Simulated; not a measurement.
**Pb, thickness series**

Base system: Pb in the fcc (Cu type) structure (space group Fm-3m, No. 225; a = 4.991 Å). Axes: x, y, z lie along the cube axes.

Free-standing slabs (1 atom(s) a layer) normal to [111] with 15 Å of vacuum; in-plane cell held at bulk.

Level of theory: r2SCAN, PAW, cutoff 500 eV, no spin-orbit coupling, earlier PAW set.

Notes on the quantities. layer's space group: with vacuum; excess energy per area of both faces: slab less bulk energy over the cell's area: twice a surface energy; uncertain by up to 0.1 J/m².

```csv
change,layer's space group,excess energy per area of both faces,thickness between the outermost nuclei,shortest interatomic distance
base,–,–,–,3.529 Å
1 layer,P6/mmm (No. 191),–,–,3.529 Å
2 layers,P-3m1 (No. 164),…,2.59 Å,3.294 Å
3 layers,P-3m1 (No. 164),0.74 J/m²,5.46 Å,…
4 layers,P-3m1 (No. 164),0.54 J/m²,8.47 Å,…
5 layers,P-3m1 (No. 164),0.6 J/m²,11.16 Å,3.360 Å
6 layers,P-3m1 (No. 164),0.6 J/m²,14.32 Å,…
7 layers,P-3m1 (No. 164),0.6 J/m²,16.95 Å,3.361 Å
```

**Question.** Some entries are withheld; estimate them.

**Answer.** 
- 2 layers, excess energy per area of both faces: 0.42 J/m²
- 3 layers, shortest interatomic distance: 3.406 Å
- 4 layers, shortest interatomic distance: 3.419 Å
- 6 layers, shortest interatomic distance: 3.405 Å

The excess energy carries the mismatch between the slab's and the bulk's meshes. Stability against distortions was not tested.
